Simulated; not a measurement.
## A self-consistent single point of a (001) slab of BaTiO3 (cut from a parent of space group no. 221; 15 atoms in the cell) with the unnamed code

Method of the run: PBE, PAW files (plane waves; the unnamed code).

This input was run:

Unnamed-code input:
```yaml
crystal:
  lattice:
    - [4.062585, 0.000000, 0.000000]
    - [0.000000, 4.062585, 0.000000]
    - [0.000000, 0.000000, 22.019200]
  atoms:
    - { symbol: Ba, position_ang: [2.031293, 2.031293, 5.999990] }
    - { symbol: Ba, position_ang: [2.031293, 2.031293, 10.007704] }
    - { symbol: Ba, position_ang: [2.031293, 2.031293, 14.015397] }
    - { symbol: Ti, position_ang: [0.000000, 0.000000, 8.003803] }
    - { symbol: Ti, position_ang: [0.000000, 0.000000, 12.011496] }
    - { symbol: Ti, position_ang: [0.000000, 0.000000, 16.019210] }
    - { symbol: O, position_ang: [2.031293, 0.000000, 8.003803] }
    - { symbol: O, position_ang: [0.000000, 2.031293, 8.003803] }
    - { symbol: O, position_ang: [0.000000, 0.000000, 5.999990] }
    - { symbol: O, position_ang: [2.031293, 0.000000, 12.011496] }
    - { symbol: O, position_ang: [0.000000, 2.031293, 12.011496] }
    - { symbol: O, position_ang: [0.000000, 0.000000, 10.007704] }
    - { symbol: O, position_ang: [2.031293, 0.000000, 16.019210] }
    - { symbol: O, position_ang: [0.000000, 2.031293, 16.019210] }
    - { symbol: O, position_ang: [0.000000, 0.000000, 14.015397] }
kpoints:
  mp_grid: { grid: [5, 5, 1] }
hamiltonian:
  xc: pbe
  pseudopotentials: { paw: { folder: ./paw }, kind: paw }
scf:
  occupations: { method: fermi_dirac, width: 0.1 }
output:
  forces: true
  eigenvalues: true
  stress: true
```

Log, with long lists cut:

```
WARN basis.ecutwfc = 420 eV, the default
WARN dft: RAYON_NUM_THREADS=1 ignored (pool sized by the plan → 1); use --threads N
Pseudopotentials: kind: paw
Pseudopotential: Ba, paw, valence charge 10
Pseudopotential: Ti, paw, valence charge 12
Pseudopotential: O, paw, valence charge 6
Crystal: 15 atoms, lattice volume = 363.418 Å³
Basis set: ecut = 420 eV, 7129 PW (Γ), exchange–correlation on 60×60×300 points (8 copies of the dense FFT grid, shifted against one another)
Bands: 75, of which v1, the nominal top of the filled ones, is band 60 counted from 1 (59 counted from 0)
Symmetry: 8 space group operations
Space group: P4mm (ITA 99), of the structure as read, at distance tolerance 7.1e-5 Å
k-points: 6 of 25
Initial density: superposition of atomic densities (neutral atoms: chi_scale 0, normalization atom)
Initial wavefunctions: pseudopotential atomic-orbital guess
Eigensolver: davidson
Functional: x = pbe(κ = 0.804, μ = 0.2195149727645171), c = pbe(β = 0.06672455060314922)
SCF iter   1: F=—  HF=-30499.353469 eV  |F-HF|=—  |Δ(HF+E_count)|=         —  Δρ=1.44e-1  dr2=8.97e1  ethr=3.10e-3  ⟨swp⟩=9.0  Hψ=2250  notcnv=0
all-band conjugate gradients solve this SCF's bands
preconditioner: auto → Resta (q_TF=auto, 2.268 Å⁻¹)
SCF iter   2: F=—  HF=-30485.612437 eV  |F-HF|=—  |Δ(HF+E_count)|=    1.37e1  Δρ=1.62e-1  dr2=1.11e2  ethr=3.10e-3  ⟨swp⟩=5.3  Hψ=1241  notcnv=0  defer=42
preconditioner: auto → LDOS
SCF iter   3: F=—  HF=-30478.824247 eV  |F-HF|=—  |Δ(HF+E_count)|=    6.79e0  Δρ=4.16e-2  dr2=9.15e0  ethr=3.10e-3  ⟨swp⟩=6.3  Hψ=1205  notcnv=0  defer=4
SCF iter   4: F=—  HF=-30477.914854 eV  |F-HF|=—  |Δ(HF+E_count)|=   9.09e-1  Δρ=2.03e-2  dr2=6.11e0  ethr=3.10e-3  ⟨swp⟩=5.3  Hψ=1245  notcnv=0  defer=15
SCF iter   5: F=—  HF=-30477.009088 eV  |F-HF|=—  |Δ(HF+E_count)|=   9.06e-1  Δρ=1.09e-2  dr2=5.00e-1  ethr=3.10e-3  ⟨swp⟩=4.5  Hψ=1002  notcnv=0  defer=5
SCF iter   6: F=—  HF=-30476.999367 eV  |F-HF|=—  |Δ(HF+E_count)|=   9.72e-3  Δρ=9.01e-3  dr2=3.77e-1  ethr=4.17e-4  ⟨swp⟩=4.7  Hψ=1043  notcnv=0  defer=3
SCF iter   7: F=—  HF=-30476.943449 eV  |F-HF|=—  |Δ(HF+E_count)|=   5.59e-2  Δρ=3.05e-3  dr2=4.03e-2  ethr=3.14e-4  ⟨swp⟩=4.2  Hψ=732  notcnv=0  defer=2
SCF iter   8: F=—  HF=-30476.941523 eV  |F-HF|=—  |Δ(HF+E_count)|=   1.93e-3  Δρ=2.25e-3  dr2=2.48e-2  ethr=3.36e-5  ⟨swp⟩=2.7  Hψ=653  notcnv=0  defer=3
SCF iter   9: F=—  HF=-30476.938892 eV  |F-HF|=—  |Δ(HF+E_count)|=   2.63e-3  Δρ=9.11e-4  dr2=4.64e-3  ethr=2.07e-5  ⟨swp⟩=2.2  Hψ=633  notcnv=0  defer=2
SCF iter  10: F=—  HF=-30476.938496 eV  |F-HF|=—  |Δ(HF+E_count)|=   3.96e-4  Δρ=5.13e-4  dr2=1.00e-3  ethr=3.87e-6  ⟨swp⟩=2.2  Hψ=786  notcnv=0  defer=2
SCF iter  11: F=—  HF=-30476.938479 eV  |F-HF|=—  |Δ(HF+E_count)|=   1.74e-5  Δρ=2.11e-4  dr2=1.71e-4  ethr=8.33e-7  ⟨swp⟩=2.0  Hψ=714  notcnv=0  defer=2
SCF iter  12: F=—  HF=-30476.938498 eV  |F-HF|=—  |Δ(HF+E_count)|=   1.93e-5  Δρ=1.23e-4  dr2=4.99e-5  ethr=1.42e-7  ⟨swp⟩=2.0  Hψ=605  notcnv=0  defer=2
SCF iter  13: F=—  HF=-30476.939038 eV  |F-HF|=—  |Δ(HF+E_count)|=   5.41e-4  Δρ=3.66e-5  dr2=5.12e-6  ethr=4.16e-8  ⟨swp⟩=2.0  Hψ=780  notcnv=0  defer=3
SCF iter  14: F=—  HF=-30476.939043 eV  |F-HF|=—  |Δ(HF+E_count)|=   4.17e-6  Δρ=1.61e-5  dr2=5.58e-7  ethr=4.27e-9  ⟨swp⟩=2.0  Hψ=619  notcnv=0  defer=3
SCF iter  15: F=—  HF=-30476.939043 eV  |F-HF|=—  |Δ(HF+E_count)|=   7.90e-7  Δρ=8.34e-6  dr2=1.95e-7  ethr=4.65e-10  ⟨swp⟩=2.0  Hψ=705  notcnv=0  defer=3
SCF iter  16: F=—  HF=-30476.939043 eV  |F-HF|=—  |Δ(HF+E_count)|=   9.43e-8  Δρ=5.18e-6  dr2=1.07e-7  ethr=8.33e-11  ⟨swp⟩=16.5  Hψ=2309  notcnv=0
SCF iter  17: F=-30476.939043 eV  HF=-30476.939043 eV  |F-HF|=5.33e-9  |Δ(HF+E_count)|=   1.46e-9  Δρ=1.83e-6  dr2=6.03e-9  ethr=8.33e-11  ⟨swp⟩=5.0  Hψ=1520  notcnv=0
SCF 1 converged in 17 iterations: F = -30476.939043 eV  dr2 = 6.03e-9
SCF converged after 17 iterations
Free energy (F): -30476.939043 eV
Harris-Foulkes:  -30476.939043 eV  (|F-HF|=5.33e-9)
Internal energy: -30476.937866 eV  (E = F + TS)
E sigma→0 (E₀):  -30476.938455 eV
Entropy (-TS):   -0.001178 eV (-0.079 meV/atom)
Fermi energy:    4.527159 eV
--- Per-component energies (eV) ---
  E_band       = -1249.252262
  E_kinetic    = 2818.825181
  E_local      = -67826.022647  (includes V_loc(G=0)·N_el)
  E_nonlocal   = 919.397117
  E_hartree    = 32752.209099
  E_xc         = -1591.756664
  E_vxc        = -1648.516063  (∫ρ·V_xc dr)
  E_paw        = -20163.907355  (= ΣΔE_a)
  E_vpaw       = -1017.358782  (= ΣTr[D̂ρ^β])
  E_aug_tail   = 0.006568  (compensation charges beyond the density's cutoff)
  E_ewald      = 22614.310836
  E_smearing   = -0.001178  (= −TS)
  E_closure    = 0.000000  (closes the sum)
  Σ components = -30476.939043   (vs F -30476.939043, Δ=0.00e0)
--- Forces (eV/Å), atoms counted from 1 ---
  atom   1  Ba     0.00000000     0.00000000     0.60683173
  atom   2  Ba     0.00000000     0.00000000     0.06186553
  atom   3  Ba    -0.00000000     0.00000000     0.67853250
  atom   4  Ti     0.00000000     0.00000000    -1.31041900
  atom   5  Ti    -0.00000000     0.00000000    -0.43016184
  atom   6  Ti    -0.00000000     0.00000000    -2.65402208
  atom   7  O      0.00000000     0.00000000    -0.10062800
  atom   8  O      0.00000000     0.00000000    -0.10062800
  atom   9  O      0.00000000     0.00000000     0.67985819
  atom  10  O     -0.00000000     0.00000000     0.01055038
  atom  11  O      0.00000000     0.00000000     0.01055038
  atom  12  O      0.00000000     0.00000000     0.47652526
  atom  13  O     -0.00000000     0.00000000     0.52736568
  atom  14  O      0.00000000     0.00000000     0.52736568
  atom  15  O      0.00000000     0.00000000     1.01640291
  max |Σ_I F_I| component: 1.07e-5 eV/Å
--- Stress (GPa, compression-positive) ---
       -4.804937       0.000000      -0.000000
        0.000000      -4.804937       0.000000
       -0.000000       0.000000      -2.572998
  P = ⅓ Tr σ = -4.0610 GPa (-40.610 kbar)
  The stress holds the Pulay correction. Without it, at fixed plane waves, as pw.x and ABINIT print it: P = -4.2637 GPa
--- Band table (eV; the first three rows and the last of 6) ---
  k-point 0: bands = ["-53.4671", "-53.3537", "-53.1412", "-29.8524", "-29.6035", "-29.5605", "-29.5605", "-29.5555", "-29.5555", "-29.3809", "-29.3809", "-29.3292", "-22.4196", "-21.3203", "-21.1553", "-13.5148", "-13.4262", "-13.0458", "-12.7263", [...]
  k-point 1: bands = ["-53.4669", "-53.3535", "-53.1411", "-29.8518", "-29.6027", "-29.5730", "-29.5693", "-29.5600", "-29.5550", "-29.3952", "-29.3803", "-29.3284", "-22.3986", "-21.2917", "-21.1280", "-13.4168", "-13.3873", "-13.0270", "-12.7102", [...]
  k-point 2: bands = ["-53.4667", "-53.3533", "-53.1408", "-29.8509", "-29.6015", "-29.5932", "-29.5913", "-29.5592", "-29.5541", "-29.4182", "-29.3794", "-29.3271", "-22.3643", "-21.2448", "-21.0827", "-13.4932", "-13.2507", "-12.9551", "-12.6922", [...]
  k-point 5: bands = ["-53.4663", "-53.3528", "-53.1403", "-29.8495", "-29.5998", "-29.5915", "-29.5914", "-29.5894", "-29.5893", "-29.4161", "-29.4159", "-29.3254", "-22.3191", "-21.1877", "-21.0261", "-13.1635", "-12.8703", "-12.6789", "-12.6664", [...]
```

The run converged in 17 iterations.

The starting cell comes from a database of computed structures (which also holds hypothetical and non-ambient phases and stackings), without a prior relaxation at this level. The slab is cut from that crystal, and its faces are unrelaxed. Its lattice was rescaled in the plane by a random factor within 2.5 % of one. Spin polarisation is off, though cut faces can carry moments; a gap of a slab can lie between surface states. The two faces of this cut differ, and no dipole correction was used. Forces in this geometry exceed 1 eV/Å.
